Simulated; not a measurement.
**Convergence series on the (001) slab of Zr (cut from a parent of space group no. 194; 4 atoms in the cell)**

```xyz
4
Lattice="3.2194 0.0000 0.0000 -1.6097 2.7881 0.0000 0.0000 0.0000 17.7689" Properties=species:S:1:pos:R:3 pbc="T T T"
Zr    -0.0064     0.0124    12.7313
Zr     0.0139    -0.0071     7.6128
Zr    -0.0163     1.8695     5.0217
Zr     1.6185     0.9134    10.1722
```

Method: LDA (PW92), default PAW files made with PBE (plane waves).

The starting cell was generated: these elements placed on a structure prototype, without a prior relaxation; it need not be a known phase or ordering of this composition. The slab is cut from that crystal, and its faces are unrelaxed. Its atoms were displaced at random.

Held fixed: basis.ecutwfc = 30.9 Ry; kpoints.mp_grid.grid = 7 7 1; hamiltonian.xc = lda; hamiltonian.pseudopotentials = {kind: paw} (the program's default PAW files); scf.occupations.method = gaussian; scf.occupations.width = 0.02 Ry.

ΔF is the free energy per atom less that of the last row (28.0).

The series runs over vacuum between outermost atoms (Å) = 3.0; 4.0; 5.0; 6.0; 8.0; 10.0; 10.1; 12.0; 15.0; 18.0; 22.0; 28.0.

Q: From which setting on does the largest force stay within 0.01 eV/Å of the last one?

A: From vacuum between outermost atoms (Å) = 10.0 on; the one before it is off by 0.015 eV/Å. The value it settles on is 0.670 eV/Å at this level of theory and with the other settings as held.

Q: From which setting on does the energy stay within 5 meV/atom of the last one?

A: From vacuum between outermost atoms (Å) = 8.0 on; the one before it is off by 25 meV/atom.

| vacuum between outermost atoms (Å) | ΔF (meV/atom) | largest force (eV/Å) | plane waves | iterations |
|---|---|---|---|---|
| 3.0 | -476.9 | 0.528 | 1919 | 8 |
| 4.0 | -231.3 | 0.396 | 2103 | 8 |
| 5.0 | -82.7 | 0.297 | 2263 | 7 |
| 6.0 | -24.6 | 0.483 | 2457 | 8 |
| 8.0 | -1.32 | 0.654 | 2801 | 7 |
| 10.0 | -0.05 | 0.668 | 3155 | 7 |
| 10.1 | -0.04 | 0.668 | 3167 | 7 |
| 12.0 | 0.01 | 0.669 | 3533 | 7 |
| 15.0 | 0.01 | 0.669 | 4083 | 7 |
| 18.0 | 0.01 | 0.669 | 4585 | 7 |
| 22.0 | 0.00 | 0.669 | 5319 | 7 |
| 28.0 | 0.00 | 0.670 | 6371 | 7 |

Keys are those of the program.
